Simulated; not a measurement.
**MnIr: response to strain**

Take MnIr (space group P4/mmm, No. 123; ferromagnetic; relaxed with 0.1 eV smearing) as the base.

```
MnIr
1.0
    2.62351     0.00000     0.00000
    0.00000     2.62351     0.00000
    0.00000     0.00000     3.61471
Mn Ir
1 1
Direct
  0.50000   0.50000   0.50000
  0.00000   0.00000   0.00000
```

Cartesian axes are those of the cell as printed.

Strains are applied to the cell and any free atomic positions relax; under biaxial strain the out-of-plane vector relaxes too.

All numbers come from plane-wave PAW DFT at the PBEsol level (unnamed code 420 eV), no spin-orbit coupling.

```tsv
case	volume per atom	largest site moment	space group
base	12.44 Å³	1.15 μB	P4/mmm (No. 123)
biaxial strain −1.02 %, plane normal [001], relaxed out of plane	(withheld)	(withheld)	P4/mmm (No. 123)
biaxial strain +0.29 %, plane normal [001], relaxed out of plane	12.48 Å³	1.17 μB	P4/mmm (No. 123)
isotropic strain −1.51 %	11.88 Å³	0.91 μB	P4/mmm (No. 123)
uniaxial strain ε_yy = +0.33 %	12.48 Å³	1.17 μB	Pmmm (No. 47)
uniaxial strain ε_zz = +2.65 %	12.77 Å³	1.28 μB	P4/mmm (No. 123)
```

Problem. Fill in the withheld entries from the trend.

Solution. 
- biaxial strain −1.02 %, plane normal [001], relaxed out of plane, volume per atom: 12.29 Å³
- biaxial strain −1.02 %, plane normal [001], relaxed out of plane, largest site moment: 1.09 μB

Real MnIr is antiferromagnetic, an order that this cell with one Mn atom can't hold; the volumes and moments here are those of the ferromagnetic state. Whether these cells are dynamically stable was not tested.
